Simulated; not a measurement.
**Worked sum: surface energy of the Ir(110) slab, the mean of its two faces**

This concerns the surface energy of the Ir(110) slab, the mean of its two faces. Reaction: 12 Ir (fcc) → cell A.

A: a slab of Ir (fcc, Fm-3m) cut along (110), 12 atoms, rectangular cell of 3.87 × 2.74 Å (10.6 Å²), symmetry Pmmn, 14.8 Å thick under 16 Å of vacuum, in-plane vectors held at the crystal's; planes from bottom to top: Ir × 12; all atoms within 0.5 Å of the crystal's sites, so no reconstruction; spin state with PBE: run without spin.

The program with PAW potentials; structures come from PBE relaxations, nuclei static, no net charge. The program runs with its PAW set soft_1. Other levels take these structures. The lattices are those relaxed with PBE, so at other levels the solids can be strained, which adds to the spread. The r2SCAN runs included a D4 dispersion term, which is taken off here; the PBEsol runs had none. Spin-orbit coupling is left out.

Total energies of the cells in eV, at zero smearing width. They compare only within one column; the weights balance every element.

| cell | atoms | weight | r2SCAN | PBEsol |
|---|---|---|---|---|
| A: Ir(110) slab | 12 | +1 | -143396.24265 | -141600.67396 |
| Ir (fcc) | 1 | −12 | -11950.03697 | -11800.42740 |

r2SCAN: (-143396.24265) − 12 × (-11950.03697) = 4.2010 eV; dividing by 2 × 10.598 Å² and converting at 16.022 J/m² per eV/Å² gives 3.18 J/m².

PBEsol: (-141600.67396) − 12 × (-11800.42740) = 4.4549 eV; dividing by 2 × 10.598 Å² and converting at 16.022 J/m² per eV/Å² gives 3.37 J/m².
